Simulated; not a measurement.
Consider the energy of the reaction as written. Reaction: 2 cell B + Si (diamond) → cell A. A negative value means that the right-hand side lies lower.

Cell A: a cell of composition Si49, 2.33 g/cm³, strained in plane, with a, b and their angle held at those of Si (diamond, Fd-3m); spin state with PBE: run without spin, k-point mesh 3×3×1.
```yaml
crystal:
  lattice:
    - [7.73573, 0.00000, 0.00000]
    - [0.00000, 6.69934, 0.00000]
    - [0.00000, 0.00000, 18.94145]
  atoms:
    - { symbol: Si, position: [0.24996, 0.50169, 0.47974] }
    - { symbol: Si, position: [0.00000, 0.33833, 0.02283] }
    - { symbol: Si, position: [0.00000, 0.33749, 0.14747] }
    - { symbol: Si, position: [0.24996, 0.50169, 0.35364] }
    - { symbol: Si, position: [0.00000, 0.66933, 0.31238] }
    - { symbol: Si, position: [0.00000, 0.00183, 0.47940] }
    - { symbol: Si, position: [0.24986, 0.83158, 0.01986] }
    - { symbol: Si, position: [0.24973, 0.16661, 0.18712] }
    - { symbol: Si, position: [0.24978, 0.83382, 0.14514] }
    - { symbol: Si, position: [0.24963, 0.16816, 0.31211] }
    - { symbol: Si, position: [0.00000, 0.66901, 0.18770] }
    - { symbol: Si, position: [0.00000, 0.00183, 0.35398] }
    - { symbol: Si, position: [0.25488, 0.49264, 0.98032] }
    - { symbol: Si, position: [0.00000, 0.66933, 0.52100] }
    - { symbol: Si, position: [0.00000, 0.66901, 0.64568] }
    - { symbol: Si, position: [0.25488, 0.49264, 0.85306] }
    - { symbol: Si, position: [0.00000, 0.33833, 0.81055] }
    - { symbol: Si, position: [0.00000, 0.00721, 0.97978] }
    - { symbol: Si, position: [0.24963, 0.16816, 0.52127] }
    - { symbol: Si, position: [0.24978, 0.83382, 0.68824] }
    - { symbol: Si, position: [0.24973, 0.16661, 0.64626] }
    - { symbol: Si, position: [0.24986, 0.83158, 0.81352] }
    - { symbol: Si, position: [0.00000, 0.33749, 0.68591] }
    - { symbol: Si, position: [0.00000, 0.00721, 0.85360] }
    - { symbol: Si, position: [0.75004, 0.50169, 0.47974] }
    - { symbol: Si, position: [0.50000, 0.32298, 0.02337] }
    - { symbol: Si, position: [0.50000, 0.33347, 0.14748] }
    - { symbol: Si, position: [0.75004, 0.50169, 0.35364] }
    - { symbol: Si, position: [0.50000, 0.66870, 0.31187] }
    - { symbol: Si, position: [0.50000, 0.00132, 0.47965] }
    - { symbol: Si, position: [0.75014, 0.83158, 0.01986] }
    - { symbol: Si, position: [0.75027, 0.16661, 0.18712] }
    - { symbol: Si, position: [0.75022, 0.83382, 0.14514] }
    - { symbol: Si, position: [0.75037, 0.16816, 0.31211] }
    - { symbol: Si, position: [0.50000, 0.66763, 0.18695] }
    - { symbol: Si, position: [0.50000, 0.00132, 0.35373] }
    - { symbol: Si, position: [0.74512, 0.49264, 0.98032] }
    - { symbol: Si, position: [0.50000, 0.66870, 0.52151] }
    - { symbol: Si, position: [0.50000, 0.66763, 0.64643] }
    - { symbol: Si, position: [0.74512, 0.49264, 0.85306] }
    - { symbol: Si, position: [0.50000, 0.32298, 0.81001] }
    - { symbol: Si, position: [0.50000, 0.99618, 0.97907] }
    - { symbol: Si, position: [0.75037, 0.16816, 0.52127] }
    - { symbol: Si, position: [0.75022, 0.83382, 0.68824] }
    - { symbol: Si, position: [0.75027, 0.16661, 0.64626] }
    - { symbol: Si, position: [0.75014, 0.83158, 0.81352] }
    - { symbol: Si, position: [0.50000, 0.33347, 0.68590] }
    - { symbol: Si, position: [0.50000, 0.99618, 0.85431] }
    - { symbol: Si, position: [0.00000, 0.66170, 0.91669] }
```

Cell B: a cell of composition Si24, 2.28 g/cm³, strained in plane, with a, b and their angle held at those of Si (diamond, Fd-3m); spin state with PBE: run without spin, k-point mesh 8×5×2.
```yaml
crystal:
  lattice:
    - [3.86787, 0.00000, 0.00000]
    - [0.00000, 6.69934, 0.00000]
    - [0.00000, 0.00000, 18.97771]
  atoms:
    - { symbol: Si, position: [0.50000, 0.50004, 0.47955] }
    - { symbol: Si, position: [0.00000, 0.33330, 0.02126] }
    - { symbol: Si, position: [0.00000, 0.33333, 0.14594] }
    - { symbol: Si, position: [0.50000, 0.50004, 0.35383] }
    - { symbol: Si, position: [0.00000, 0.66670, 0.31212] }
    - { symbol: Si, position: [0.00000, 0.00004, 0.47955] }
    - { symbol: Si, position: [0.50000, 0.83330, 0.02126] }
    - { symbol: Si, position: [0.50000, 0.16667, 0.18744] }
    - { symbol: Si, position: [0.50000, 0.83333, 0.14594] }
    - { symbol: Si, position: [0.50000, 0.16670, 0.31212] }
    - { symbol: Si, position: [0.00000, 0.66667, 0.18744] }
    - { symbol: Si, position: [0.00000, 0.00004, 0.35383] }
    - { symbol: Si, position: [0.50000, 0.49996, 0.97955] }
    - { symbol: Si, position: [0.00000, 0.66670, 0.52126] }
    - { symbol: Si, position: [0.00000, 0.66667, 0.64594] }
    - { symbol: Si, position: [0.50000, 0.49996, 0.85383] }
    - { symbol: Si, position: [0.00000, 0.33330, 0.81212] }
    - { symbol: Si, position: [0.00000, 0.99996, 0.97955] }
    - { symbol: Si, position: [0.50000, 0.16670, 0.52126] }
    - { symbol: Si, position: [0.50000, 0.83333, 0.68744] }
    - { symbol: Si, position: [0.50000, 0.16667, 0.64594] }
    - { symbol: Si, position: [0.50000, 0.83330, 0.81212] }
    - { symbol: Si, position: [0.00000, 0.33333, 0.68744] }
    - { symbol: Si, position: [0.00000, 0.99996, 0.85383] }
```

Reference: Si (diamond, Fd-3m), 4 atoms in the cell, the relaxed perfect crystal repeated, atoms not moved again, k-point mesh 8×5×9 on the run's own vectors.

Computed with an electronic-structure code (plane waves, PAW), the program's default PAW set, cutoff 420 eV, 500 eV for r2SCAN. The structures are at rest with PBE, within the held lattices; other levels are single points on them. HSE06 runs on coarser k-point meshes, mended by the PBE difference between the two meshes. Some cells are metallic or hold partly filled levels, where a hybrid on a coarse mesh is less sure. Neutral cells; Fermi-Dirac smearing of at most 0.05 eV in the solids, energies taken to zero width. The lattices are those relaxed with PBE or held as stated, so at other levels the solids can be strained, which adds to the spread. Larger cells are relaxed from a start prepared with the learned potential CHGNet, on a coarser mesh till forces fall under 0.03 eV/Å, which some starts already meet. A dispersion term (D3(BJ), or D4 for r2SCAN) was computed beside these levels and is taken off wherever the name lacks it. The PAW files were made for PBE and serve at the other functionals too. Space groups of crystals are read within 0.01 Å. Static lattices, no vibrational contributions. Cells are local rest points, mostly with their start's symmetry. Values are for these cell sizes. The cells' k-point meshes differ in density, so the last digit is unsettled. Cell A has symmetry Pmm2 within 0.02 Å and got no random move, so less symmetric positions, which may lie lower, weren't tried. Cell B has symmetry P6₃/mmc within 0.02 Å and got no random move, so less symmetric positions, which may lie lower, weren't tried.

Task: Predict the value from r2SCAN.

Result: 3.94 eV, for 2 cell B + Si (diamond) → cell A.

Task: What do the other levels give, and how wide is the spread?

Result: 
```json
[
 {"Method": "PBE", "value (eV)": "3.39", "less r2SCAN": "-0.55"},
 {"Method": "HSE06", "value (eV)": "4.10", "less r2SCAN": "0.16"}
]
```

The levels shown span 0.71 eV, from PBE (3.39) to HSE06 (4.10).

The program is an electronic-structure code.
